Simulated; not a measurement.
(SrTiO3)7/(BaTiO3)3 cubic perovskite (001) superlattice on SrTiO3 (BaTiO3 held in this type, which need not be the stable form; untilted and non-polar, as the cell's symmetry holds it, where a distortion can lie lower), space group P4/mmm.

```xyz
50
Lattice="3.9365 0.0000 0.0000 0.0000 3.9365 0.0000 0.0000 0.0000 39.8062" Properties=species:S:1:pos:R:3 pbc="T T T"
Sr     0.0000     0.0000    -0.0202
O      1.9682     1.9682    -0.0206
Ti     1.9682     1.9682     1.9493
O      1.9682     0.0000     1.9497
O      0.0000     1.9682     1.9497
Sr     0.0000     0.0000     3.9162
O      1.9682     1.9682     3.9165
Ti     1.9682     1.9682     5.8849
O      1.9682     0.0000     5.8849
O      0.0000     1.9682     5.8849
Sr     0.0000     0.0000     7.8528
O      1.9682     1.9682     7.8530
Ti     1.9682     1.9682     9.8211
O      1.9682     0.0000     9.8211
O      0.0000     1.9682     9.8211
Sr     0.0000     0.0000    11.7893
O      1.9682     1.9682    11.7893
Ti     1.9682     1.9682    13.7574
O      1.9682     0.0000    13.7574
O      0.0000     1.9682    13.7574
Sr     0.0000     0.0000    15.7257
O      1.9682     1.9682    15.7255
Ti     1.9682     1.9682    17.6936
O      1.9682     0.0000    17.6936
O      0.0000     1.9682    17.6936
Sr     0.0000     0.0000    19.6623
O      1.9682     1.9682    19.6620
Ti     1.9682     1.9682    21.6292
O      1.9682     0.0000    21.6288
O      0.0000     1.9682    21.6288
Sr     0.0000     0.0000    23.5987
O      1.9682     1.9682    23.5991
Ti     1.9682     1.9682    25.5596
O      1.9682     0.0000    25.5364
O      0.0000     1.9682    25.5364
Ba     0.0000     0.0000    27.6050
O      1.9682     1.9682    27.6099
Ti     1.9682     1.9682    29.6485
O      1.9682     0.0000    29.6481
O      0.0000     1.9682    29.6481
Ba     0.0000     0.0000    31.6924
O      1.9682     1.9682    31.6924
Ti     1.9682     1.9682    33.7362
O      1.9682     0.0000    33.7367
O      0.0000     1.9682    33.7367
Ba     0.0000     0.0000    35.7797
O      1.9682     1.9682    35.7748
Ti     1.9682     1.9682    37.8251
O      1.9682     0.0000    37.8483
O      0.0000     1.9682    37.8483
```

Method: PBE (plane waves to 420 eV, PAW). Scalar-relativistic, without spin–orbit coupling; the runs are not spin-polarised; PBE gaps are too small against experiment. Its k-point mesh 6×6×1, Fermi–Dirac width 0.01 eV.

List the levels next to the gap at Γ of this cell's own (folded) zone, from the top of the valence band (the table ends after a fixed count of bands, which can cut a degenerate set).


| band | E − E_v (eV) |
|---|---|
| v4 | -0.375 |
| v3 | -0.299 |
| v2 | -0.227 |
| v1 | -0.227 |
| c1 | 1.805 |
| c2 | 1.805 |
| c3 | 1.821 |
| c4 | 1.841 |
